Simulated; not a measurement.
Base system: KNbO$_{3}$ (space group P4mm, No. 99; a = 3.969 Å, c = 4.067 Å).

Now apply this change: cell and atoms relaxed at a pressure of 3 GPa.

Levels (PAW): PBEsol (420 eV, no spin-orbit coupling); PBEsol+SOC (420 eV, noncollinear with spin-orbit coupling).

The geometry is relaxed with PBEsol.

```
Quantity                             Result
--------------------------  ---------------
PBEsol smallest direct gap          2.43 eV
PBEsol gap character        indirect, A → Γ
PBEsol band gap                     1.58 eV
```

With PBEsol+SOC at the same geometry, the smallest direct gap shrinks by 0.03 eV to 2.40 eV; the gap character remains indirect, A → Γ; the band gap is still 1.58 eV.

Single points use the geometry relaxed with PBEsol. Differences between runs with and without spin-orbit coupling are approximate. Load acts through the strain it causes; cell and atoms are relaxed under it. Whether these cells are dynamically stable was not tested. This is not the structure that KNbO3 has at room temperature and ambient pressure.
